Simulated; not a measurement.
A periodic model of amorphous silicon nitride (Si30N40):

```xyz
70
Lattice="9.2617 -0.0021 0.2473 -0.0021 8.8486 -0.0907 0.2473 -0.0907 9.3756" Properties=species:S:1:pos:R:3 pbc="T T T"
Si     6.2411     6.9088     2.7419
Si     4.8929     5.5941     8.3578
Si     8.7588     0.6794     8.7325
Si     6.2871     8.3683     7.8087
Si     8.7494     8.6673     2.0422
Si     2.5283     4.0883     8.8566
Si     4.4968     2.1073     0.2875
Si     9.0976     5.4715     1.5116
Si     1.7810     3.1805     5.1417
Si     8.9182     3.6829     8.5034
Si     6.2559     2.9480     4.0677
Si     0.7253     0.5258     4.7151
Si     8.8759     6.6652     4.3201
Si     4.0051     5.1431     4.0572
Si     9.2424     3.6809     3.7346
Si     1.5406     7.6199     8.9686
Si     7.0926     4.9221     6.3601
Si     2.5141     5.8724     6.5658
Si     4.4803     8.1905     0.4129
Si     2.2098     1.4263     2.7080
Si     2.0221     1.8124     7.6880
Si     8.7227     6.5964     7.3721
Si     5.1239     6.9086     5.7421
Si     7.5676     2.6301     1.4485
Si     5.5845     4.4970     1.6725
Si     4.5899     0.6025     2.9678
Si     2.6454     7.5137     4.1694
Si     8.2165     2.4423     6.1701
Si     2.8770     6.0384     1.3437
Si     6.9251     0.1649     4.8266
N      8.2813     2.1569     7.8917
N      5.4212     6.3531     4.1796
N      2.8015     4.5825     5.3307
N      7.7483     2.9582     3.1437
N      3.6994     1.5408     1.7583
N      5.5566     7.0835     8.6887
N      5.3379     0.5979     8.9108
N      1.2451     0.4548     8.5186
N      2.8086     7.6069     0.4917
N      3.0073     6.1965     3.0567
N      5.2312     8.1224     1.9892
N      6.8274     5.6700     1.7809
N      0.0237     7.2805     0.8277
N      4.2727     5.1057     0.7032
N      9.2101     5.3620     3.2673
N      4.9861     3.9108     3.3119
N      5.5466     5.5206     6.7134
N      0.6724     0.6339     2.8313
N      8.1043     6.2403     5.7519
N      8.0331     0.9911     1.0384
N      3.3995     2.5485     8.6733
N      3.0980     0.2502     3.7580
N      1.1540     6.6383     7.4693
N      0.9608     7.6408     4.5883
N      8.0370     5.0038     7.8428
N      8.6034     3.8698     0.8263
N      1.5601     5.0772     0.8003
N      6.7760     3.3290     5.6966
N      7.6745     7.8715     3.4265
N      1.6381     2.9399     3.3796
N      6.0089     8.3520     6.0731
N      3.3062     5.2997     7.9298
N      9.3415     3.5702     5.4822
N      5.9361     2.9892     0.8760
N      8.0163     8.1342     7.9466
N      1.3036     3.4300     7.8196
N      5.8382     1.2439     3.9829
N      8.3485     0.9119     5.4049
N      3.3943     7.1122     5.7142
N      1.7887     1.5629     5.8928
```

All values below come from PBE, scalar-relativistic without spin-orbit coupling (plane waves to 420 eV, PAW).

The cell was made by melting and quenching with the CHGNet potential and then relaxed with DFT. N atoms were pushed apart under 1.9 Å during the dynamics, to hinder bonds among them. The hot cell started wider than the set density and was brought back towards it in steps. It is the lowest in DFT energy of 2 quenches. It is a model cell: composition and starting density were chosen by hand, and all elements were melted together. No dispersion term was used. A short ab initio anneal came between quench and relaxation. Its density started from a set value of 3.07 and ended at 3.03 g/cm³. The simulated quench (nominally 91 K/ps over its main leg) is rapid and tends to freeze in more defects than a deposited or slowly cooled glass has. A cell of this size samples the disorder only roughly. Volume and shape were free in the relaxation. On a 2×2×2 Γ-centred mesh force components of up to 0.13 eV/Å stay, since the relaxation ran on the zone centre alone.

Cut-offs for bonds: Si-Si 2.60 Å, Si-N 2.08 Å, N-N 1.70 Å. Two cations that share two anions don't count as bonded, nor two that share one unless they lie closer than Si-Si 2.38 Å.

Problem. Give the coordination numbers, mean bond lengths and angles.

Solution. 
| Item | Value |
|---|---|
| Mean coordination of Si by anions | 4.00 (30 with 4) |
| Mean coordination of N | 3.00 (1 with 2, 38 with 3, 1 with 4) |
| Mean Si-N bond | 1.763 Å (spread 0.050 Å, 120 counted) |
| Bond angle at Si | mean 109.2°, spread 11.4° |
| Bond angle at N | mean 117.0°, spread 13.4° |

Problem. Which atoms depart from the most common coordination of their element?

Solution. N42 has 2 (Si1 1.67 Å, Si25 1.71 Å); N59 has 4 (Si1 1.86 Å, Si30 1.89 Å, Si13 1.92 Å, Si5 1.92 Å).

Problem. List the pairs of like atoms that count as bonded by the rules above.

Solution. There are none by these rules.

Problem. What Bader charges do the atoms carry, from a run on the zone centre alone?

Solution. Means (range): Si +3.08 e (+3.00 to +3.13), N -2.31 e (-2.36 to -2.21).
```csv
atom,charge (e)
Si1,+3.08
Si2,+3.07
Si3,+3.10
Si4,+3.10
Si5,+3.04
Si6,+3.09
Si7,+3.11
Si8,+3.02
Si9,+3.05
Si10,+3.13
Si11,+3.10
Si12,+3.00
Si13,+3.09
Si14,+3.03
Si15,+3.07
Si16,+3.04
Si17,+3.10
Si18,+3.08
Si19,+3.08
Si20,+3.06
Si21,+3.01
Si22,+3.08
Si23,+3.12
Si24,+3.11
Si25,+3.07
Si26,+3.10
Si27,+3.11
Si28,+3.11
Si29,+3.09
Si30,+3.08
N31,-2.33
N32,-2.32
N33,-2.26
N34,-2.33
N35,-2.28
N36,-2.34
N37,-2.31
N38,-2.32
N39,-2.32
N40,-2.32
N41,-2.34
N42,-2.21
N43,-2.25
N44,-2.27
N45,-2.32
N46,-2.30
N47,-2.32
N48,-2.29
N49,-2.32
N50,-2.31
N51,-2.26
N52,-2.32
N53,-2.28
N54,-2.32
N55,-2.31
N56,-2.32
N57,-2.29
N58,-2.33
N59,-2.32
N60,-2.26
N61,-2.34
N62,-2.36
N63,-2.33
N64,-2.32
N65,-2.33
N66,-2.32
N67,-2.33
N68,-2.35
N69,-2.33
N70,-2.24
```
